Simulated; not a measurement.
MgTe (P6_3mc), PBEsol with spin-orbit coupling, rigid bands run with an electronic-structure code: Condition of this run: spin-orbit coupling switched on. band gap 2.13 eV, N_c = 1.82e18 cm⁻³ and N_v = 4.34e19 cm⁻³ at 300 K, conductivity masses along z (a = (4.56, 0.00, 0.00) Å; b = (-2.28, 3.95, 0.00) Å; c = (0.00, 0.00, 7.41) Å) of 0.161 mₑ (electrons) and 0.890 mₑ (holes). Take k_BT = 0.02585 eV.

**Question.** Find the intrinsic carrier density and the intrinsic Fermi level.

**Answer.** n_i = √(N_c N_v) exp(−E_g/2k_BT) = 8.89e18 × exp(−41.20) = 1.1e1 cm⁻³. The level lies (k_BT/2) ln(N_v/N_c) = 41 meV from mid-gap (positive towards the conduction band). Each 0.1 eV added to the gap lowers n_i by a factor of 6.9.

**Question.** What thermal injection velocity √(2k_BT/πm) limits a ballistic channel along the direction named?

**Answer.** 1.34e7 cm/s for electrons and 5.70e6 cm/s for holes, a ratio of √(m_h/m_e) = 2.35, for dilute carriers.

**Question.** A film of it is 5 nm thick, with its normal along the direction named. Estimate the confinement energies in an infinite well.

**Answer.** ħ²π²/(2m t²) = 0.376 eV·nm²/(m/mₑ × t²) gives 93.4 meV for electrons and 16.9 meV for holes, so the gap would widen to about 2.24 eV. Finite barriers and nonparabolic bands lower this, and with several valleys or bands the heaviest mass along the normal sets the lowest level, not this average.

Rigid, parabolic bands with the computed gap; masses take one relaxation time for all states.
